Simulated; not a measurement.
**CdGeAs2: carrier doping**

Consider CdGeAs$_{2}$ in the chalcopyrite structure (space group I-42d, No. 122; a = 5.9812 Å, c = 11.2983 Å).

Carriers are added at fixed cell with a uniform background; the Fermi–Dirac width is that of 300 K.

The values are results of an electronic-structure code, r2SCAN, PAW, cutoff 500 eV, no SOC, not measurements.

Notes on the quantities. Fermi level from band edge: Fermi level relative to the doped band's edge (positive inside the band; to 0.05 eV).

| case | Fermi level from band edge | gap between the host's bands |
|---|---|---|
| undoped | – | 0.10 eV |
| electrons 3.0×10^21 cm⁻³ | +1.30 eV | 0.06 eV |
| electrons 5.0×10^21 cm⁻³ | +1.40 eV | zero |
| holes 3.0×10^21 cm⁻³ | +0.55 eV | 0.11 eV |
| holes 5.0×10^21 cm⁻³ | +0.60 eV | 0.13 eV |
| holes 7.0×10^21 cm⁻³ | +0.70 eV | 0.15 eV |

Carriers are added with a uniform compensating background; total energy and stress of such cells depend on the potential's zero and are not compared; many-body gap narrowing is missing at this level. No phonon test of stability was made. The final runs are not spin-polarised. Gaps under 0.05 eV, about the width of the smearing, are given as zero. A zero or small gap of CdGeAs2 can be the functional's error rather than a property of the material.
